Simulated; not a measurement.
We consider L1₀ (CuAu-type) FePd, described by RPBE (plane waves, PAW).

Settings: plane-wave cutoff 520 eV, 20×20×16 k mesh (along the axes of the cell as run), Fermi–Dirac smearing 0.05 eV, spin-polarised with parallel moments, scalar-relativistic PAW data made under PBE.

The cell is scaled about its equilibrium volume:

Shape and atoms are relaxed at each volume.

```json
[
 {"V (Å³/atom)": "13.719", "P (GPa)": "6.67", "moment (μB per cell of 2 atoms)": "3.30", "c (Å)": "3.758", "a (Å)": "2.702"},
 {"V (Å³/atom)": "14.004", "P (GPa)": "3.14", "moment (μB per cell of 2 atoms)": "3.33", "c (Å)": "3.782", "a (Å)": "2.722"},
 {"V (Å³/atom)": "14.290", "P (GPa)": "0.00", "moment (μB per cell of 2 atoms)": "3.36", "c (Å)": "3.804", "a (Å)": "2.741"},
 {"V (Å³/atom)": "14.576", "P (GPa)": "-2.80", "moment (μB per cell of 2 atoms)": "3.38", "c (Å)": "3.826", "a (Å)": "2.760"},
 {"V (Å³/atom)": "14.862", "P (GPa)": "-5.28", "moment (μB per cell of 2 atoms)": "3.40", "c (Å)": "3.847", "a (Å)": "2.779"}
]
```

Note: the bulk modulus comes from volumes at which shape and atoms were relaxed.
